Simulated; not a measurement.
**GaN (Imm2): band-edge transport data**

Consider the following.

```
CELL_PARAMETERS angstrom
     -0.03010     2.24974     2.31666
      2.24974    -0.03010     2.31666
      2.21964     2.21964     0.00000
ATOMIC_POSITIONS crystal
  Ga 0.99826 0.99826 0.00174
  N  0.25174 0.25174 0.24826
```

Method: PBE with spin-orbit coupling, rigid bands (plane waves, PAW). Condition of this run: biaxial stress in (110) of -8 GPa (compression positive) (the target of the relaxation). How the cell was made: cell and atoms relaxed with PBEsol, then loaded as said.

```yaml
band_gap: 1.41 eV
electron conductivity mass (300 K, dilute): 0.152 (x), 0.152 (y), 0.160 (z) mₑ
hole conductivity mass (300 K, dilute): 0.48 (x), 0.48 (y), 1.09 (z) mₑ
effective density of states N_c (300 K): 1.5e18 cm⁻³
effective density of states N_v (300 K): 3.1e19 cm⁻³
density_of_states_mass_electrons: 0.153 mₑ
density_of_states_mass_holes: 1.15 mₑ
Seebeck coefficient, n-type 1e19 cm⁻³, 300 K: -92 μV/K
best n-type power factor at 300 K for τ = 10 fs (best of x, y and z; densities from 1e16 to 1e21 cm⁻³ tried, whether or not they can be reached): 1.49 μW/(cm·K²) at 3e18 cm⁻³
Seebeck coefficient, p-type 1e19 cm⁻³, 300 K: 321 μV/K
```

Rigid bands; masses and Seebeck coefficients take one relaxation time τ for all states and one kind of carrier; polarons and phonon drag are left out. The masses are read from the diagonal of the conductivity tensor along the Cartesian axes, and x and y are not principal axes here. For holes the xy element is nearly as large as xx, so they conduct far better along [110] than along [1-10], which the equal x and y values do not show. Geometry: cell and atoms relaxed with PBEsol.

This is zincblende GaN, whose symmetry the load lowers to Imm2. The form stable at room temperature and pressure is wurtzite (space group No. 186).
